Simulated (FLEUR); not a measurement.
Input and output of a self-consistent single point for SrO (Cm, 2 atoms in the cell) (FLEUR).

Method: FLEUR with PBE, all-electron FLAPW (FLEUR), scalar-relativistic valence.

```xyz
2
Lattice="0.0000 2.5838 2.5838 2.5838 0.0000 2.5838 2.5838 2.5838 0.0000" Properties=species:S:1:pos:R:3 pbc="T T T"
Sr     2.5934     2.5935     2.5768
O     -0.0096    -0.0097     0.0070
```

Reference input (self-consistent single point, DFT, PBE, all-electron FLAPW (FLEUR), scalar-relativistic valence): Kmax = 3.8 1/bohr; GmaxXC = 15.2 1/bohr; xcFunctional = pbe; jspins = 1; l_soc = F; mode = hist; fermiSmearingEnergy = 0.00036749 Htr; mesh (inpgen div1-3) = 8 8 8; inpgen gamma flag = true; Gmax = 15.2 1/bohr; numbands = 0; maxIterBroyd = 15. This run's input differs from it in these lines:

```diff
@@ -14,3 +14,3 @@
 &comp jspins=1 /
-&kpt div1=8 div2=8 div3=8 gamma=t /
+&kpt div1=5 div2=5 div3=5 /
 &end /
```

Output (repeated stretches shortened):

```
 Iteration:     1   Distance:      19.91735867 me/bohr^3
 Iteration:     2   Distance:      16.48407488 me/bohr^3
 Iteration:     3   Distance:       6.00961001 me/bohr^3
 Iteration:     4   Distance:       9.48773771 me/bohr^3
 Iteration:     5   Distance:       1.00659602 me/bohr^3
   [... 9 lines left out ...]
 Iteration:    15   Distance:       0.00006780 me/bohr^3
 Iteration:    16   Distance:       0.00005522 me/bohr^3
 Iteration:    17   Distance:       0.00001633 me/bohr^3
 Iteration:    18   Distance:       0.00000566 me/bohr^3
 Reset of history
 Run finished successfully
 Stop message:
   Structural relaxation: new displacements generated

[file out, last iteration]
             iter=     19
[...]
          total density-effective poten   -5.2556163192E+03
          total charge density-energy d   -1.1387271569E+02
 Updated energy parameters for spin:           1
[...]
 fermi energy and band-weighting factors:

[...]
FERMIE:
          first approx. to ef    (T=0)  :   0.214152 htr   (energy of the highest occ. eigenvalue)
          number of occ. states  (T=0)  :        504
          first approx. to seigv (T=0)  :  -3.394127 htr
          sum of weights of occ. states :   8.000000
          sum of semicore charge        :   0.000000 e
FERHIS:  Fermi-Energy by histogram:
          bandgap                     :   0.129089 htr
   [... lines left out ...]
          charge neutrality (T=0)     :   0.000000    (zero if the highest occ. eigenvalue is "entirely" occupied)
 Direct bandgap for spin            1 :   0.13434460310459823       Htr
 ---->    free energy=                     -3255.2294683351 htr
   [... lines left out ...]
      extrapolation for T->0
 ---->    total electron energy=           -3255.2294683351 htr
 ***** TOTAL FORCES ON ATOMS *****
 TOTAL FORCE FOR ATOM TYPE=  1  X=  0.018   Y=  0.018   Z=  4.869
                       FX_TOT=-0.000729 FY_TOT=-0.000739 FZ_TOT= 0.000530
 TOTAL FORCE FOR ATOM TYPE=  2  X= -0.018   Y= -0.018   Z=  0.013
                       FX_TOT= 0.000699 FY_TOT= 0.000714 FZ_TOT=-0.000514
```

The run converged in 18 iterations. FLEUR gives forces in its relaxation mode, with a further iteration, so its stop message speaks of a relaxation. Against the reference run the free energy stays essentially unchanged (within 1 meV/atom), the largest force stays at 0.060 eV/Å and the gap on the mesh goes from 3.331 to 3.513 eV.

The starting cell comes from a database of computed structures (which also holds hypothetical and non-ambient phases and stackings), without a prior relaxation at this level. Its atoms were displaced at random from the sites of space group no. 225. Values depend on the basis (sphere radii, cutoffs, local orbitals), which need not be converged. Another mesh or the band path of this cell gives a smaller gap, so this value is not converged in the mesh.

Cost on one core of a shared machine: roughly 80 s.
